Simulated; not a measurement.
A geometry from early in the relaxation of the (111) surface of silicon, B on one of 4 surface atoms (three bonds, no cap there), Cl on every dangling bond elsewhere (bottom of the slab: built like the top, H on every dangling bond, free).

```
CELL_PARAMETERS angstrom
      7.73575     0.00000     0.00000
     -3.86787     6.69935     0.00000
      0.00000     0.00000    30.00000
ATOMIC_POSITIONS crystal
  Si 0.50000 0.00000 0.31810
  Si 0.50000 0.50000 0.31810
  Si 0.00000 0.00000 0.31810
  Si 0.00000 0.50000 0.31810
  Si 0.16667 0.83333 0.34442
  Si 0.16667 0.33333 0.34442
  Si 0.66667 0.83333 0.34442
  Si 0.66667 0.33333 0.34442
  Si 0.66667 0.83333 0.42337
  Si 0.66667 0.33333 0.42337
  Si 0.16667 0.83333 0.42337
  Si 0.16667 0.33333 0.42337
  Si 0.33333 0.66667 0.44969
  Si 0.33333 0.16667 0.44969
  Si 0.83333 0.66667 0.44969
  Si 0.83333 0.16667 0.44969
  Si 0.83333 0.66667 0.52864
  Si 0.83333 0.16667 0.52864
  Si 0.33333 0.66667 0.52864
  Si 0.33333 0.16667 0.52864
  Si 0.50000 0.50000 0.55496
  Si 0.50000 0.00000 0.55496
  Si 0.00000 0.50000 0.55496
  Si 0.00000 0.00000 0.55496
  Si 0.00000 0.50000 0.63391
  Si 0.00000 0.00000 0.63391
  Si 0.50000 0.50000 0.63391
  Si 0.50000 0.00000 0.63391
  B  0.66667 0.33333 0.66023
  Si 0.66667 0.83333 0.66023
  Si 0.16667 0.33333 0.66023
  Si 0.16667 0.83333 0.66023
  H  0.50000 0.00000 0.26877
  H  0.50000 0.50000 0.26877
  H  0.00000 0.00000 0.26877
  H  0.00000 0.50000 0.26877
  Cl 0.66667 0.83333 0.73123
  Cl 0.16667 0.33333 0.73123
  Cl 0.16667 0.83333 0.73123
```

Slab: 39 atoms, 13.9 Å thick at the start with caps and adatoms (thin: gaps and levels are the slab's own); k 5x5x1, smearing 0.025 eV, dipole-corrected; one frame; symmetry of the start imposed; no spin, no spin-orbit, no U.

Question: Which of the free atoms feel forces over three tenths of the largest in PBE, and what are they? Held atoms (counted from 1): 13, 14, 15, 16, 17, 18, 19, 20.

Answer: 

| atom | Fx (eV/Å) | Fy | Fz |
|---|---|---|---|
| B29 | 0.00 | 0.00 | -3.52 |
| Si25 | -1.41 | -0.81 | 1.46 |
| Si27 | 1.41 | -0.81 | 1.46 |
| Si28 | 0.00 | 1.63 | 1.46 |
